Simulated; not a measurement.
# CdSe: response to strain

Base system: CdSe in the wurtzite structure (space group P6_3mc, No. 186; a = 4.302 Å, c = 7.021 Å). Axes: x lies along a and z along c of the hexagonal cell.

Strains are applied to the cell and any free atomic positions relax; under biaxial strain the out-of-plane vector relaxes too.

The values are results of plane-wave PAW DFT at the PBEsol level (unnamed code 420 eV), no SOC, not measurements.

```csv
"biaxial strain, plane normal [001], relaxed out of plane (%)",out-of-plane strain (%)
0,0.00
0.6,?
1.2,-1.08
1.8,-1.62
2.4,-2.17
3,-2.71
```

Fit ε⊥ = −νε + γε² (strains in %) to the rows shown and predict the withheld row.

Least squares on the printed values gives ν = 0.90 (the biaxial Poisson response) and γ = -0.002 (largest residual 0.00 %); this predicts -0.54 %, and the run gives -0.54 %, in agreement.

No phonon test of stability was made.
